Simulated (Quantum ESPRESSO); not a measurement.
A working Quantum ESPRESSO input for InPS4 (I-4, 6 atoms in the cell) (DFT, PBEsol, plane waves, PseudoDojo standard norm-conserving (PBESOL) pseudopotentials):

```fortran
&control
  calculation = 'scf',
  prefix = 'scf',
  outdir = './tmp',
  pseudo_dir = './',
  tprnfor = .true.,
  tstress = .true.,
/
&system
  ibrav = 0,
  celldm(1) = 11.1723939838,
  nat = 6,
  ntyp = 3,
  ecutwfc = 70,
  occupations = 'smearing',
  smearing = 'marzari-vanderbilt',
  degauss = 0.0073499,
/
&electrons
  conv_thr = 1.0d-10,
/
ATOMIC_SPECIES
S     32.0600  S.upf
In   114.8180  In.upf
P     30.9738  P.upf
CELL_PARAMETERS alat
  -0.4665087551     0.4665087551     0.7514912925
   0.4665087551    -0.4665087551     0.7514912925
   0.4665087551     0.4665087551    -0.7514912925
ATOMIC_POSITIONS alat
S     0.2852234529    0.2228978832    0.1956883326
S     0.2228978832    0.6477940574   -0.1956883326
S     0.1812853023    0.2436108719    0.9471796251
S     0.2436108719   -0.1812853023    0.5558029600
In    0.0000000000    0.0000000000    0.0000000000
P     0.4665087551    0.0000000000    0.3757456463
K_POINTS automatic
6 6 6  0 0 0
```

The run converged in 11 iterations: free energy E − TS -3193.6251 eV; top of the valence band (on the code's own zero) 5.19 eV; gap on the k-point mesh 2.48 eV; pressure 5.52 GPa; largest force (vector length) 0.949 eV/Å. Each of these slips is then made, one at a time:

(1)
```diff
-CELL_PARAMETERS alat
-  -0.4665087551     0.4665087551     0.7514912925
-   0.4665087551    -0.4665087551     0.7514912925
-   0.4665087551     0.4665087551    -0.7514912925
```

(2)
```diff
-  ntyp = 3,
+  ntyp = 2,
```

How does each altered input end?


(1) No cell vectors for a free lattice. The program stopped before any SCF iteration.
```
Error in routine cell_base_init (1):
ibrav=0: must read cell parameters
```

(2) A species count that does not match the list of species. The program stopped before any SCF iteration.
```
Error in routine read_cards (6):
species P in ATOMIC_POSITIONS is nonexistent
```

The starting cell comes from a database of published, mostly measured structures (it also holds non-ambient and calculated ones), without a prior relaxation at this level. Its lattice was rescaled by a random factor within 2.5 % of one. In the base run, with a pressure of about 6 GPa the cell is away from its equilibrium volume at this level.

Left out of this page: 3 runs of the series outside the window shown, repeating another row's setting, or not comparable; 1 run of the series unsound by tests on forces, stress, charge or solver warnings.
